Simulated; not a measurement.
Consider a 20-atom cell of (Ba,Pb)ZrO3 started in the perovskite structure, site fractions Ba 0.750, Pb 0.250, short-range order -0.33 among the nearest mixed sites (0 is random, a negative value favours unlike neighbours), space group P1 at the end. Its start:

```
CELL_PARAMETERS angstrom
      4.24250     4.24725    -0.00442
     -4.25445     4.25920    -0.00051
     -0.00390    -0.00494     8.48223
ATOMIC_POSITIONS crystal
  Ba 0.00300 0.00443 0.00125
  Ba 0.99815 0.99797 0.49942
  Pb 0.54680 0.55953 0.99371
  Ba 0.50151 0.50266 0.49823
  Zr 0.49813 0.00479 0.25069
  Zr 0.49866 0.00565 0.74924
  Zr 0.00167 0.49917 0.24997
  Zr 0.00380 0.49794 0.74999
  O  0.51946 0.96774 0.00056
  O  0.48115 0.99798 0.50089
  O  0.95105 0.50549 0.00049
  O  0.00953 0.49833 0.50088
  O  0.23477 0.75623 0.24629
  O  0.24438 0.74658 0.75767
  O  0.75625 0.23524 0.26133
  O  0.75095 0.24008 0.74056
  O  0.24698 0.24842 0.24051
  O  0.24056 0.24016 0.76158
  O  0.73431 0.73616 0.25764
  O  0.73946 0.73941 0.74492
```

Method: PBE (plane waves to 420 eV, PAW). Scalar-relativistic, without spin–orbit coupling; with elements this heavy it can move edges by tenths of an eV. Its k-point mesh 4×4×3, Fermi–Dirac width 0.01 eV.

Predict the alloy's volume, bond lengths and gap.

The volume per atom is 15.08 Å³ and the Ba–O bonds is 2.985 Å on average, from 2.792 to 3.207 (36). The Ba–Zr bonds is 3.658 Å on average, from 3.632 to 3.690 (24), the O–Zr bonds is 2.120 Å on average, from 2.058 to 2.184 (24) and the Pb–Zr bonds comes out as 3.678 Å on average, from 3.453 to 3.903 (8). The check of the structure type is not passed: over a tenth of the atoms count other neighbours than the ideal type within 1.2 times their shortest bond (scaled by covalent radii), so no mixing enthalpy is given and the PBE gap over the mesh and listed points off it is 3.38 eV.
